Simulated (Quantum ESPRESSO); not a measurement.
# A short convergence ladder for the (100) slab of Ca3AsN (cut from a parent of space group no. 221; 10 atoms in the cell)

```
CELL_PARAMETERS angstrom
      4.77465     0.00000     0.00000
      0.00000     4.77465     0.00000
      0.00000     0.00000    21.16190
ATOMIC_POSITIONS crystal
  Ca 0.50000 0.00000 0.33078
  Ca 0.50000 0.50000 0.44360
  Ca 0.00000 0.50000 0.33078
  As 0.00000 0.00000 0.44360
  N  0.50000 0.50000 0.33078
  Ca 0.50000 0.00000 0.55641
  Ca 0.50000 0.50000 0.66922
  Ca 0.00000 0.50000 0.55641
  As 0.00000 0.00000 0.66922
  N  0.50000 0.50000 0.55641
```

Base method: PBEsol, GBRV 1.5 ultrasoft (PBESOL) pseudopotentials (plane waves; Quantum ESPRESSO).

Base settings: ecutwfc = 40 Ry; ecutrho = 200 Ry; occupations = smearing; smearing = fermi-dirac; degauss = 0.0036749 Ry; mixing_mode = local-TF; potentials = {Ca: ca_pbesol_v1.uspp.F.UPF, As: as_pbesol_v1.uspp.F.UPF, N: n_pbesol_v1.2.uspp.F.UPF}; K_POINTS = automatic 3 3 1 0 0 0; conv_thr = 1e-10 Ry; mixing_beta = 0.4.

The count of work is k-points × plane waves × bands × iterations; it is no time. Core times come from one kind of shared machine, to one figure; runs under 30 s give none.

**The vacuum**

The mesh stays at the base's, so the ladder's end is converged at best in this setting alone.

Only quantities that move along the ladder and can be compared are tabulated.

```tsv
vacuum between outermost atoms (Å)	free energy less the last step's (meV/atom)	largest difference of a force vector from the last step's (eV/Å)	count of work / last	core time / last (rough)
3.0	-191.07	1.168	0.17	0.2
5.0	-25.76	0.327	0.25	0.2
14.0	-0.66	0.017	0.54	0.5
25.0	0.00	0.000	1.0	1
```

Smallest vacuum between outermost atoms (Å) that holds the forces within 0.02 eV/Å: not settled: the last two steps still differ by 0.017 eV/Å, over half the tolerance, so the ladder does not show it.

Smallest vacuum between outermost atoms (Å) that holds the free energy within 2 meV/atom of the last step, with all finer ones: 14.0; the step before is off by 26 meV/atom.

On the base run: the starting cell comes from a database of computed structures (which also holds hypothetical and non-ambient phases and stackings), without a prior relaxation at this level. The slab is cut from that crystal, and its faces are unrelaxed. Its lattice was rescaled by up to half a per cent. Spin polarisation is off, though cut faces can carry moments; the slab shows no gap. The two faces of this cut differ, and no dipole correction was used. In the base run, forces exceed 1 eV/Å. Without a gap this mesh is coarse (it stands for a supercell whose shortest in-plane vector is 14 Å).
